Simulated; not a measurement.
Consider the energy of the free Sb(1 0 -1 -2) layer (cell A) over Sb (R-3m). Reaction: 4 Sb (R-3m) → cell A. The sign is products less reactants. The value is per atom of the right-hand side.

Cell A: a layer of Sb (R-3m), 4 atoms, rectangular cell of 4.32 × 4.45 Å (19.2 Å²), symmetry Pmna within 0.02 Å, 2.8 Å thick under 17 Å of vacuum, in-plane vectors held at the crystal's; planes from bottom to top: Sb2 × 2; all atoms within 0.5 Å of the crystal's sites, in a cell too small to show a reconstruction; spin state with PBE: run without spin, k-point mesh 7×7×1.
```
Sb
1.0
    4.32384     0.00000     0.00000
    0.00000     4.44860     0.00000
    0.00000     0.00000    19.32578
Sb
4
Direct
  0.00000   0.51480   0.42696
  0.50000   0.95468   0.42696
  0.50000   0.01480   0.57304
  0.00000   0.45468   0.57304
```

Reference: Sb (R-3m), 2 atoms in the cell, the relaxed perfect crystal repeated, atoms not moved again, k-point mesh 7×7×9 on the run's own vectors.

Plane-wave PAW calculations with the program, its PAW set soft_1, cutoff 420 eV, 500 eV for r2SCAN. The structures are at rest with PBE+D3(BJ), within the held lattices; other levels are single points on them. HSE06 runs on coarser k-point meshes, mended by the PBE difference between the two meshes. Neutral cells; Fermi-Dirac smearing of at most 0.05 eV in the solids, energies taken to zero width. The lattices are those relaxed with PBE+D3(BJ), so at other levels the solids can be strained, which adds to the spread. A dispersion term (D3(BJ), or D4 for r2SCAN) was computed beside these levels and is taken off wherever the name lacks it. Space groups of crystals are read within 0.01 Å. Static lattices, no vibrational contributions. Spin-orbit coupling is left out. The state moves with the level: A is free of partly filled levels with HSE06 but metallic or partly filled with PBE.

Question: Predict the value from HSE06.

Answer: 119 meV/atom, for 4 Sb (R-3m) → cell A.

Question: List the value at the remaining levels and say how far they part.

Answer: 
```csv
Method,value (meV/atom),less HSE06
PBE+D3(BJ),281,162
r2SCAN,142,23
r2SCAN+D4,209,90
```

The levels shown span 162 meV/atom, from HSE06 (119) to PBE+D3(BJ) (281).
